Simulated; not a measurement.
Surface energy of the (21-30) surface of hexagonal (lonsdaleite) Si in its 1x1 cell, outermost plane spacing 0.42 Å in the ideal cut, worked from total energies, which count from the potentials' own zero.

The numbers are results of PBE (plane waves to 420 eV, PAW), not measurements.

Set-up: 40 atoms, 11.8 Å thick at the start; mesh 4x3x1; 0.025 eV smearing; dipole correction on; all atoms relaxed; held to the start's symmetry, so lower structures may exist; no spin, no spin-orbit, no U.

```json
[
 {"quantity": "slab, Si40", "value": "-25420.9323 eV"},
 {"quantity": "bulk cell, Si4, on the slab's in-plane mesh", "value": "-2543.1966 eV"},
 {"quantity": "area of one face", "value": "64.859 Å²"}
]
```

What surface energy follows, as the mean over the slab's two faces?

the slab holds N = 10 bulk cells, so E(slab) − N·E(bulk) = 11.034 eV. Divided by 2A = 129.72 Å² this is 85.1 meV/Å², and with 1 eV/Å² = 16.02 J/m², γ = 1.36 J/m².
